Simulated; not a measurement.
Base system: Sb₂Te₃ in the Bi2Te3 type structure (space group R-3m, No. 166; a = 4.276 Å, c = 29.825 Å (hexagonal axes)).

Now apply this change: a fraction x = 0.5 of the Sb sites is given to Bi, ordered in a cell of 5 atoms (starting symmetry R3m) and fully relaxed.

Levels (PAW): PBE-D3(BJ) (420 eV, no spin-orbit coupling); HSE06 (420 eV, scalar-relativistic without spin-orbit coupling); PBE+SOC (420 eV, with spin-orbit coupling).

At the geometry relaxed with PBE-D3(BJ), these levels gave the following band gaps, in shuffled order: (a) zero, (b) 0.09 eV, (c) 0.39 eV.

Task: Match each gap to its level.

Result: (a) PBE+SOC; (b) PBE-D3(BJ); (c) HSE06.

Single points use the geometry relaxed with PBE-D3(BJ). Differences between runs with and without spin-orbit coupling are approximate. These are small ordered cells, not random alloys; other orderings at the same x differ. Spin-orbit coupling, missing from the scalar runs, can matter with Bi, Sb and Te. Whether these cells are dynamically stable was not tested. Gaps under 0.05 eV, about the width of the smearing, are given as zero. The zero or small gap of BiSbTe3, Sb2Te3 and Bi2Te3 can change with the level of theory.
